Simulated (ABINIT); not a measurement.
Band structure of Na2Se (Fm-3m, 3 atoms in the cell).

```
CELL_PARAMETERS angstrom
      0.00000     3.37977     3.37977
      3.37977     0.00000     3.37977
      3.37977     3.37977     0.00000
ATOMIC_POSITIONS crystal
  Na 0.25000 0.25000 0.25000
  Na 0.75000 0.75000 0.75000
  Se 0.00000 0.00000 0.00000
```

Method: PBEsol, norm-conserving pseudopotentials (PseudoDojo nc-sr-04 PBEsol standard) (plane waves; ABINIT).

Settings: pseudos = [Na.upf, Se.upf]; ecut = 44 Ha; occopt = 3; tsmear = 0.00183747 Ha; ngkpt = 7 7 7; nshiftk = 1; shiftk = 0 0 0; potentials = PseudoDojo nc-sr-04 PBEsol standard; kptopt = 1; nstep = 80; toldfe1 = 1e-09 Ha; ndtset = 2; getden2 = 1.

The starting cell comes from a database of computed structures (which also holds hypothetical and non-ambient phases and stackings), without a prior relaxation at this level.

### Question
Predict the gap along the standard path and the places of the band edges.

### Answer
The gap along the path is 2.01 eV, direct at Γ to within 0.01 eV.

Levels in eV from the top of the valence band on the SCF mesh, bands 14 to 21:
```tsv
point	14	15	16	17	18	19	20	21
Γ	-10.63	0.00	0.00	0.00	2.01	7.05	7.05	7.05
X	-10.35	-1.62	-0.54	-0.54	3.38	5.34	8.32	9.24
W	-10.35	-1.14	-1.14	-0.68	4.46	6.56	6.79	6.79
K	-10.36	-1.36	-1.05	-0.42	4.09	5.93	7.60	8.09
L	-10.42	-1.80	-0.16	-0.16	4.15	6.25	6.54	6.54
U	-10.36	-1.36	-1.05	-0.42	4.09	5.93	7.60	8.09
```
